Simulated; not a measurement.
Structure of amorphous alumina (Al$_{32}$O$_{48}$) (periodic cell):

```yaml
crystal:
  lattice:
    - [9.78143, 0.00000, 0.00000]
    - [0.00000, 9.78143, 0.00000]
    - [0.00000, 0.00000, 9.78143]
  atoms:
    - { symbol: Al, position: [0.68928, 0.69652, 0.30776] }
    - { symbol: Al, position: [0.30377, 0.20042, 0.48952] }
    - { symbol: Al, position: [0.21696, 0.81490, 0.77076] }
    - { symbol: Al, position: [0.28296, 0.68017, 0.24253] }
    - { symbol: Al, position: [0.00692, 0.36515, 0.02622] }
    - { symbol: Al, position: [0.84599, 0.48230, 0.22573] }
    - { symbol: Al, position: [0.93954, 0.07281, 0.12206] }
    - { symbol: Al, position: [0.29902, 0.30019, 0.80395] }
    - { symbol: Al, position: [0.43562, 0.58527, 0.78436] }
    - { symbol: Al, position: [0.00391, 0.59394, 0.77098] }
    - { symbol: Al, position: [0.01845, 0.20117, 0.63272] }
    - { symbol: Al, position: [0.23614, 0.57826, 0.98769] }
    - { symbol: Al, position: [0.11976, 0.74423, 0.49359] }
    - { symbol: Al, position: [0.53782, 0.51096, 0.07598] }
    - { symbol: Al, position: [0.52710, 0.45934, 0.49964] }
    - { symbol: Al, position: [0.22148, 0.48830, 0.51038] }
    - { symbol: Al, position: [0.74930, 0.41602, 0.76098] }
    - { symbol: Al, position: [0.40230, 0.03239, 0.93799] }
    - { symbol: Al, position: [0.00881, 0.77299, 0.19650] }
    - { symbol: Al, position: [0.04463, 0.00551, 0.42392] }
    - { symbol: Al, position: [0.02640, 0.29411, 0.33671] }
    - { symbol: Al, position: [0.56508, 0.21800, 0.71731] }
    - { symbol: Al, position: [0.69440, 0.25913, 0.03753] }
    - { symbol: Al, position: [0.77640, 0.25664, 0.50107] }
    - { symbol: Al, position: [0.61810, 0.96248, 0.65978] }
    - { symbol: Al, position: [0.48699, 0.94303, 0.33329] }
    - { symbol: Al, position: [0.66343, 0.93340, 0.09323] }
    - { symbol: Al, position: [0.12989, 0.11093, 0.87230] }
    - { symbol: Al, position: [0.93060, 0.89581, 0.70955] }
    - { symbol: Al, position: [0.49343, 0.27572, 0.29496] }
    - { symbol: Al, position: [0.44775, 0.74293, 0.53722] }
    - { symbol: Al, position: [0.68264, 0.71510, 0.83006] }
    - { symbol: O, position: [0.67143, 0.27701, 0.86159] }
    - { symbol: O, position: [0.13139, 0.26583, 0.76055] }
    - { symbol: O, position: [0.15088, 0.69180, 0.11389] }
    - { symbol: O, position: [0.93395, 0.90036, 0.10153] }
    - { symbol: O, position: [0.03523, 0.12253, 0.26788] }
    - { symbol: O, position: [0.82665, 0.38483, 0.06119] }
    - { symbol: O, position: [0.41840, 0.11794, 0.35188] }
    - { symbol: O, position: [0.98397, 0.86333, 0.54143] }
    - { symbol: O, position: [0.03761, 0.77307, 0.79636] }
    - { symbol: O, position: [0.58154, 0.55869, 0.90504] }
    - { symbol: O, position: [0.54434, 0.32319, 0.12360] }
    - { symbol: O, position: [0.37759, 0.37607, 0.40150] }
    - { symbol: O, position: [0.24142, 0.96116, 0.87053] }
    - { symbol: O, position: [0.52642, 0.90988, 0.51407] }
    - { symbol: O, position: [0.87794, 0.66236, 0.27400] }
    - { symbol: O, position: [0.37991, 0.54602, 0.59800] }
    - { symbol: O, position: [0.34130, 0.45291, 0.87546] }
    - { symbol: O, position: [0.39092, 0.79020, 0.33224] }
    - { symbol: O, position: [0.67197, 0.13034, 0.60075] }
    - { symbol: O, position: [0.37167, 0.56741, 0.12448] }
    - { symbol: O, position: [0.66560, 0.55447, 0.19674] }
    - { symbol: O, position: [0.75521, 0.10189, 0.10261] }
    - { symbol: O, position: [0.87107, 0.32739, 0.65568] }
    - { symbol: O, position: [0.62365, 0.32004, 0.41033] }
    - { symbol: O, position: [0.30490, 0.69360, 0.86478] }
    - { symbol: O, position: [0.75624, 0.86239, 0.72290] }
    - { symbol: O, position: [0.99362, 0.05584, 0.75720] }
    - { symbol: O, position: [0.38880, 0.24328, 0.65447] }
    - { symbol: O, position: [0.53304, 0.72674, 0.71220] }
    - { symbol: O, position: [0.48802, 0.99271, 0.09197] }
    - { symbol: O, position: [0.26862, 0.79784, 0.59669] }
    - { symbol: O, position: [0.02097, 0.18442, 0.00173] }
    - { symbol: O, position: [0.14061, 0.32477, 0.48053] }
    - { symbol: O, position: [0.19443, 0.60982, 0.38288] }
    - { symbol: O, position: [0.60147, 0.40563, 0.65849] }
    - { symbol: O, position: [0.86425, 0.36864, 0.36837] }
    - { symbol: O, position: [0.08959, 0.57974, 0.61173] }
    - { symbol: O, position: [0.58699, 0.62993, 0.44856] }
    - { symbol: O, position: [0.68507, 0.80251, 0.98244] }
    - { symbol: O, position: [0.92041, 0.13703, 0.48836] }
    - { symbol: O, position: [0.30436, 0.18634, 0.94223] }
    - { symbol: O, position: [0.10399, 0.85194, 0.33154] }
    - { symbol: O, position: [0.07118, 0.50104, 0.92027] }
    - { symbol: O, position: [0.82123, 0.58226, 0.78511] }
    - { symbol: O, position: [0.52165, 0.04578, 0.79755] }
    - { symbol: O, position: [0.17571, 0.07990, 0.52782] }
    - { symbol: O, position: [0.04772, 0.41071, 0.19451] }
    - { symbol: O, position: [0.65333, 0.87256, 0.26939] }
```

Methods: PBE, scalar-relativistic without spin-orbit coupling; r2SCAN, scalar-relativistic without spin-orbit coupling. Neutral PBE cell, which sets geometry, pressure and energy: sampling: a 2×2×2 Γ-centred mesh; Fermi-Dirac width 0.02 eV; no spin polarisation.

The cell was made by melting and quenching with the CHGNet potential and then relaxed with DFT. O atoms were pushed apart under 1.9 Å during the dynamics, to hinder bonds among them. The hot cell started wider than the set density and was brought back towards it in steps. It is the lowest in DFT energy of 2 quenches. It is a model cell: composition and starting density were chosen by hand, and all elements were melted together. No dispersion term was used. A short ab initio anneal came between quench and relaxation. Its density started from a set value of 2.90 and ended at 2.89 g/cm³. The quench (nominally 280 K/ps over its main leg) was far faster than any real one, so the model tends to hold more defects than a real film. One small periodic cell is one sample of the glass; other quenches scatter about these values. The volume was free in the relaxation, at fixed shape.

### Question
Give the pressure, the energy against reference phases and the spacing of the highest filled and lowest empty levels.

### Answer

* **Pressure on a 2×2×2 Γ-centred mesh**: 0.06 GPa
* **Largest force and stress component on that mesh (the relaxation ran on the zone centre alone)**: 0.03 eV/Å and 1.2 GPa
* **Energy relative to corundum (lowest mix at this level among the phases computed, not always the ambient ones)**: 0.147 eV/atom
* **Level gap on a 2×2×2 Γ-centred mesh (PBE)**: 3.15 eV
* **Level gap at the zone centre (PBE)**: 3.16 eV
* **Level gap at the zone centre (r2SCAN)**: 3.75 eV
* **Distance between the nearest levels spread over more than a fifth of the atoms or a third of the atoms of their main element (six at least) (PBE, zone centre)**: 4.12 eV

### Question
At PBE and the zone centre, how localised are the states just below and above the Fermi level (participation number: the atoms over which a state spreads)?

### Answer
The highest filled state is spread over 2.1 atoms' worth, largest on O71, with weights by element (charge in smoothed Voronoi cells) O 0.94, Al 0.06. The lowest empty state is spread over 69.6 atoms' worth, largest on Al30, with weights by element (charge in smoothed Voronoi cells) O 0.60, Al 0.40.

At PBE the levels at the filled edge of the gap are localised (band-tail or defect states), and the nearest spread-out levels lie 4.1 eV apart at the zone centre.

Neighbours within Al-Al 2.66 Å, Al-O 2.28 Å, O-O 1.58 Å count as bonded. Two cations that share two anions don't count as bonded, nor two that share one unless they lie closer than Al-Al 2.59 Å.
